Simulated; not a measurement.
LaN under a change: biaxial strain −4.69 %, plane normal [110], relaxed out of plane

Consider LaN in the rock salt structure (space group Fm-3m, No. 225; a = 5.250 Å; a model cell; relaxed with 0.1 eV smearing). Axes: x, y, z lie along the cube axes.

Perturbation: compressive biaxial strain of 4.69 % in the plane normal to [110], as in epitaxy on a mismatched substrate; the out-of-plane cell vector and the atoms relax.

All numbers come from PBEsol/PAW, spin-orbit coupling left out. k-mesh 19×19×19 (Γ-centred); smearing 0.1 eV (Fermi–Dirac).

| quantity | base | changed | shift |
|---|---|---|---|
| volume per atom | 18.08 Å³ | 17.08 Å³ | -1.00 Å³ |
| space group | Fm-3m (No. 225) | Immm (No. 71) | – |
| shortest interatomic distance | 4.960 bohr | 4.727 bohr | -0.233 bohr |
| energy relative to the base (free energy F) | 0 meV/atom | +61 meV/atom | +61 meV/atom |
| pressure (mean of the normal stresses, compression positive) | 0.0 GPa | 7.9 GPa | +7.9 GPa |
| band gap | zero | zero | – |
| out-of-plane strain | – | +3.98 % | – |
| ratio −ε⊥/ε∥ | – | 0.85 | – |
| mean in-plane stress (compression positive) | – | +11.8 GPa | – |

Whether these cells are dynamically stable was not tested. The base started in P3_121 and relaxed to Fm-3m at this level. All final runs are without spin polarisation. A zero or small gap of LaN can be the functional's error rather than a property of the material.
